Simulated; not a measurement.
**Migration barriers: interstitial H in Nb2O5 (C2/c), charge state +1**

Consider interstitial H in Nb2O5 (C2/c), charge state +1. Computed with PBE, PAW (plane waves to 420 eV).

112-site cell at the relaxed PBE lattice, the Γ point alone, smearing 0.01 eV, spin-restricted, no finite-size correction. No zero-point or tunnelling terms. The charge state is imposed; whether it is stable for some Fermi level was not computed. Sites that were not tried may lie lower.

Barriers: single points on a 2×2×2 k-point mesh shifted by half a step at the bands' geometries.

```tsv
Route	Start site over the lowest site run (eV)	Hop (Å)	Forward barrier (eV)	Backward barrier (eV)	Neighbours at the start	Neighbours at the saddle	Saddle order	Forward, on the band's own sampling (eV)
H moves alone to another site (a rearrangement that moves the defect's centre by under 1 Å)	0.00	0.60	0.16	0.16	O at 1.00, O at 1.68 Å	2 O at 1.22 Å	not checked, on a symmetry element	0.15
H moves alone to another site	0.08	1.43	0.73	0.73	O at 0.98 Å	2 O at 1.27 Å	not checked, on a symmetry element	0.72
```

Paths come from nudged elastic bands with a climbing image. Of the routes that converged and passed our checks, the lowest saddle point lies 0.16 eV above the lowest of the sites run (H moves alone to another site (a rearrangement that moves the defect's centre by under 1 Å)); other sites, such as split forms, and other routes may lie lower. A band can be held on a symmetry element, so unchecked saddle points there may be too high. 1 more band(s) gave no usable saddle point.

The whole set of runs took about 4 core-hours (a rough figure).
